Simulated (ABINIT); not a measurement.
ABINIT run on Ni (Fm-3m, 1 atom in the cell): relaxation of cell and atoms.

Level of theory: PBE, norm-conserving pseudopotentials (PseudoDojo nc-sr-05 PBE standard) (plane waves; ABINIT).

This input was run:

```
# Ni, PseudoDojo nc-sr-05 PBE standard
pp_dirpath "./"
pseudos "Ni.upf"
acell 2.4815488222 2.4815488222 2.4815488222 Angstrom
rprim
         0.0000000000    0.7071067812    0.7071067812
         0.7071067812   -0.0000000000    0.7071067812
         0.7071067812    0.7071067812    0.0000000000
natom 1
ntypat 1
znucl 28
typat 1
xred    0.0000000000    0.0000000000    0.0000000000
ecut 29
nsppol 2
spinat 0 0 1
occopt 7
tsmear 0.1 eV
nband 15
kptopt 1
ngkpt 6 6 6
nshiftk 1
shiftk 0 0 0
nstep 60
tolvrs 1.0e-12
ionmov 22
ntime 40
tolmxf 5.0e-05
optcell 2
dilatmx 1.08
ecutsm 0.5
prtwf 0
prtden 0
prtvol 1
enunit 1
```

The program printed (abridged):

```
  sigma(3 3)= -2.48319527E-03  sigma(2 1)=  0.00000000E+00

 Integrated electronic and magnetization densities in atomic spheres:
 Radius=ratsph(iatom), smearing ratsm=  0.0000. Diff(up-dn)=approximate z local magnetic moment.
 Atom    Radius    up_density   dn_density  Total(up+dn)  Diff(up-dn)
    1   2.00000     8.547813     7.857072     16.404885     0.690741
   [... lines left out ...]
 Write iteration in HIST netCDF file

---OUTPUT-----------------------------------------------------------------------

 Cartesian coordinates (xcart) [bohr]
  0.00000000000000E+00  0.00000000000000E+00  0.00000000000000E+00
 Reduced coordinates (xred)
  0.00000000000000E+00  0.00000000000000E+00  0.00000000000000E+00
 Cartesian forces (fcart) [Ha/bohr]; max,rms= 0.00000E+00 0.00000E+00 (free atoms)
 -0.00000000000000E+00 -0.00000000000000E+00 -0.00000000000000E+00
 Gradient of E wrt nuclear positions in reduced coordinates (gred)
  0.00000000000000E+00  0.00000000000000E+00  0.00000000000000E+00
 Scale of Primitive Cell (acell) [bohr]
  4.64512439132068E+00  4.64512439132068E+00  4.64512439132068E+00
 Real space primitive translations (rprimd) [bohr]
  0.00000000000000E+00  3.28459895655788E+00  3.28459895655788E+00
  3.28459895655788E+00  0.00000000000000E+00  3.28459895655788E+00
  3.28459895655788E+00  3.28459895655788E+00  0.00000000000000E+00
 Unitary Cell Volume (ucvol) [Bohr^3]=  7.08723849198336E+01
 Angles (23,13,12)= [degrees]
  6.00000000000000E+01  6.00000000000000E+01  6.00000000000000E+01
 Lengths [Bohr]
  4.64512439132068E+00  4.64512439132068E+00  4.64512439132068E+00
 Stress tensor in cartesian coordinates (strten) [Ha/bohr^3]
 -2.48319527145431E-03  0.00000000000000E+00  0.00000000000000E+00
  0.00000000000000E+00 -2.48319527145431E-03  0.00000000000000E+00
  0.00000000000000E+00  0.00000000000000E+00 -2.48319527145438E-03
 Total energy (etotal) [Ha]= -1.67523453354876E+02

 Difference of energy with previous step (new-old):
           Absolute (Ha)=-1.86559E-02
           Relative     =-1.11369E-04
 fconv : at Broyd/MD step   3, gradients have not converged yet.
  max grad (force/stress) = 2.4832E-01 > tolmxf= 5.0000E-05 ha/bohr (free atoms)

--- !Ionmov22Error
src_file: m_pred_bfgs.F90
src_line: 798
mpi_rank: 0
message: |
    Lbfgs routine failed. Returned value: 0
    Restart your calculation from last step or try a different ionmov
...

 abinit_abort: decision taken to exit. Check above messages for more info
Abort(13) on node 0 (rank 0 in comm 0): application called MPI_Abort(MPI_COMM_WORLD, 13) - process 0
```

The program stopped with an error. The cutoff of 29 Ha is far too low for this potential: on the starting cell the total energy is -4558.45 eV, against -4565.84 eV at 49 Ha, where the pressure is only 0.66 GPa. The large stress printed above (a pressure of 73 GPa) is mostly an artefact of the small basis, not a property of Ni. 

The starting cell has typed, rounded lattice constants, without a prior relaxation at this level. Its lattice was rescaled by up to half a per cent.

Cost on one core of a shared machine: roughly 60 s.
